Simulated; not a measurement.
The starting structures come from a database of crystals and need not be the phases stable at ambient conditions.

By PBEsol, the system below comes out a metal.

**Open channels of MoRh (P-6m2, not sure to be the ambient phase, 2 atoms a cell, 15.0 Å³ an atom, -13 GPa at this level) against energy**

The numbers are results of PBEsol (plane waves, PAW), not measurements.

Direction: normal of (001); mesh across the current 42×42; rigid bands, no spin-orbit coupling.

```json
[
 {"E − E_F (eV)": "-1.5", "G/A, both spins (10¹⁵ S/m²)": "0.68"},
 {"E − E_F (eV)": "-1.3", "G/A, both spins (10¹⁵ S/m²)": "0.49"},
 {"E − E_F (eV)": "-1.1", "G/A, both spins (10¹⁵ S/m²)": "…"},
 {"E − E_F (eV)": "-0.9", "G/A, both spins (10¹⁵ S/m²)": "1.1"},
 {"E − E_F (eV)": "-0.7", "G/A, both spins (10¹⁵ S/m²)": "1.0"},
 {"E − E_F (eV)": "-0.5", "G/A, both spins (10¹⁵ S/m²)": "0.93"},
 {"E − E_F (eV)": "-0.3", "G/A, both spins (10¹⁵ S/m²)": "1.0"},
 {"E − E_F (eV)": "-0.1", "G/A, both spins (10¹⁵ S/m²)": "1.0"},
 {"E − E_F (eV)": "0.1", "G/A, both spins (10¹⁵ S/m²)": "1.1"},
 {"E − E_F (eV)": "0.3", "G/A, both spins (10¹⁵ S/m²)": "1.0"},
 {"E − E_F (eV)": "0.5", "G/A, both spins (10¹⁵ S/m²)": "1.1"},
 {"E − E_F (eV)": "0.7", "G/A, both spins (10¹⁵ S/m²)": "1.1"},
 {"E − E_F (eV)": "0.9", "G/A, both spins (10¹⁵ S/m²)": "1.0"},
 {"E − E_F (eV)": "1.1", "G/A, both spins (10¹⁵ S/m²)": "1.1"},
 {"E − E_F (eV)": "1.3", "G/A, both spins (10¹⁵ S/m²)": "1.0"},
 {"E − E_F (eV)": "1.5", "G/A, both spins (10¹⁵ S/m²)": "0.84"}
]
```

Task: Fill in the missing entries.

Result: 
- -1.1, G/A, both spins (10¹⁵ S/m²): 0.85
